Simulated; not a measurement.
# How far PBE and r2SCAN part for NaMgF3, pressure 15 GPa

The parent structure is NaMgF₃ in the cubic perovskite structure (space group Pm-3m, No. 221; a = 3.955 Å; a cell from a computed database, its experimental status unchecked).

(Cell as relaxed with PBE.)

Levels (PAW): PBE (420 eV, no SOC); r2SCAN (500 eV, spin-orbit coupling left out).

Each level relaxes its own structure.

```json
[
 {"base": "volume per atom", "PBE": "12.37 Å³", "r2SCAN": "11.75 Å³"},
 {"base": "lattice parameter a", "PBE": "3.955 Å", "r2SCAN": "3.887 Å"},
 {"base": "band gap", "PBE": "5.92 eV", "r2SCAN": "7.07 eV"}
]
```

Perturbation: cell and atoms relaxed at a pressure of 15 GPa.

```csv
quantity,PBE,r2SCAN
electron mass,0.55 mₑ (at Γ),0.56 mₑ (at Γ)
band gap,6.69 eV,7.81 eV
lattice parameter a,3.756 Å,3.710 Å
shift of the gap caused by the change,+0.77 eV,+0.74 eV
```

PBE's band gap lies 1.12 eV below r2SCAN's; PBE's lattice parameter a lies 0.046 Å above r2SCAN's (1.2 %); PBE's shift of the gap caused by the change lies 0.03 eV above r2SCAN's. Neither level is exact; r2SCAN is the comparison here, not a measurement.

Load acts through the strain it causes; cell and atoms are relaxed under it. Effective masses come from finite differences of ±0.01 Å⁻¹. Stability against distortions was not tested. Competing high-pressure phases were not computed. Many cubic perovskites are stable only at high temperature; tilts and polar distortions were not tested.
